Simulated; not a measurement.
Unnamed-code run on Cs2AgBiBr6 (Fm-3m, 10 atoms in the cell): self-consistent single point.

Method: PBE, PAW files (plane waves; the unnamed code).

```
CELL_PARAMETERS angstrom
      0.00000     5.68728     5.68728
      5.68728     0.00000     5.68728
      5.68728     5.68728     0.00000
ATOMIC_POSITIONS crystal
  Cs 0.75000 0.75000 0.75000
  Cs 0.25000 0.25000 0.25000
  Ag 0.50000 0.50000 0.50000
  Bi 0.00000 0.00000 0.00000
  Br 0.74919 0.25081 0.25081
  Br 0.25081 0.74919 0.74919
  Br 0.25081 0.74919 0.25081
  Br 0.74919 0.25081 0.74919
  Br 0.25081 0.25081 0.74919
  Br 0.74919 0.74919 0.25081
```

Reference input (self-consistent single point, DFT, HSE06, plane waves, PAW files made with PBE): basis.ecutwfc = 30.9 Ry; kpoints.mp_grid.grid = 2 2 2; hamiltonian.xc = hse06; hamiltonian.pseudopotentials = {kind: paw} (the program's default PAW files); scf.occupations.method = gaussian; scf.occupations.width = 0.0015 Ry. This run's input differs from it in these lines:

Unnamed-code input:
```diff
@@ -22,3 +22,3 @@
 hamiltonian:
-  xc: hse06
+  xc: pbe
   pseudopotentials: { paw: { folder: ./paw }, kind: paw }
```

The program printed (abridged):

```
SCF iter   1: F=—  HF=-48044.456083 eV  |F-HF|=—  |Δ(HF+E_count)|=         —  Δρ=2.83e-2  dr2=5.91e0  ethr=3.10e-3  ⟨swp⟩=11.0  Hψ=800  notcnv=0  defer=1
all-band conjugate gradients solve this SCF's bands
preconditioner: auto → Resta (q_TF=auto, 2.173 Å⁻¹)
SCF iter   2: F=—  HF=-48042.705300 eV  |F-HF|=—  |Δ(HF+E_count)|=    1.75e0  Δρ=1.17e-2  dr2=1.33e0  ethr=3.10e-3  ⟨swp⟩=3.0  Hψ=372  notcnv=0  defer=12
   [... lines left out ...]
SCF iter   6: F=—  HF=-48042.075877 eV  |F-HF|=—  |Δ(HF+E_count)|=   4.08e-4  Δρ=1.15e-4  dr2=6.80e-5  ethr=2.22e-6  ⟨swp⟩=2.0  Hψ=324  notcnv=0  defer=13
SCF iter   7: F=—  HF=-48042.075912 eV  |F-HF|=—  |Δ(HF+E_count)|=   3.46e-5  Δρ=5.07e-5  dr2=9.61e-6  ethr=7.23e-8  ⟨swp⟩=2.0  Hψ=291  notcnv=0  defer=13
SCF iter   8: F=—  HF=-48042.075915 eV  |F-HF|=—  |Δ(HF+E_count)|=   2.96e-6  Δρ=9.26e-6  dr2=4.16e-7  ethr=1.02e-8  ⟨swp⟩=2.0  Hψ=296  notcnv=0  defer=13
SCF iter   9: F=-48042.075915 eV  HF=-48042.075915 eV  |F-HF|=3.97e-9  |Δ(HF+E_count)|=   5.05e-7  Δρ=2.13e-6  dr2=2.21e-8  ethr=1.06e-10  ⟨swp⟩=16.7  Hψ=921  notcnv=0
SCF 1 converged in 9 iterations: F = -48042.075915 eV  dr2 = 2.21e-8
Free energy (F): -48042.075915 eV
Internal energy: -48042.075915 eV  (E = F + TS)
E sigma→0 (E₀):  -48042.075915 eV
Fermi energy:    4.614297 eV
--- Forces (eV/Å), atoms counted from 1 ---
  atom   1  Cs     0.00000000    -0.00000000    -0.00000000
  atom   2  Cs     0.00000000    -0.00000000     0.00000000
  atom   3  Ag     0.00000000    -0.00000000     0.00000000
  atom   4  Bi     0.00000000     0.00000000     0.00000000
  atom   5  Br     0.07280736    -0.00000000    -0.00000000
  atom   6  Br    -0.07280736     0.00000000    -0.00000000
  atom   7  Br     0.00000000     0.07280736    -0.00000000
  atom   8  Br     0.00000000    -0.07280736     0.00000000
  atom   9  Br     0.00000000    -0.00000000     0.07280736
  atom  10  Br     0.00000000    -0.00000000    -0.07280736
--- Stress (GPa, compression-positive) ---
        0.952976       0.000000       0.000000
        0.000000       0.952976       0.000000
        0.000000       0.000000       0.952976
  P = ⅓ Tr σ = 0.9530 GPa (9.530 kbar)
  The stress holds the Pulay correction. Without it, at fixed plane waves, as pw.x and ABINIT print it: P = 0.9438 GPa
```

The run converged in 9 iterations. Against the reference run the pressure goes from 0.38 to 0.95 GPa, the forces on the Br atoms reverse direction (their size goes from 0.103 to 0.073 eV/Å; under HSE06 they point towards Bi, under PBE towards Ag) and the gap on the mesh goes from 2.188 to 1.280 eV.

The starting cell comes from a database of computed structures (which also holds hypothetical and non-ambient phases and stackings), without a prior relaxation at this level. Its lattice was rescaled by a random factor within 2.5 % of one. Spin-orbit coupling is off. The unnamed code's pressure includes its estimate of the finite-basis (Pulay) stress.
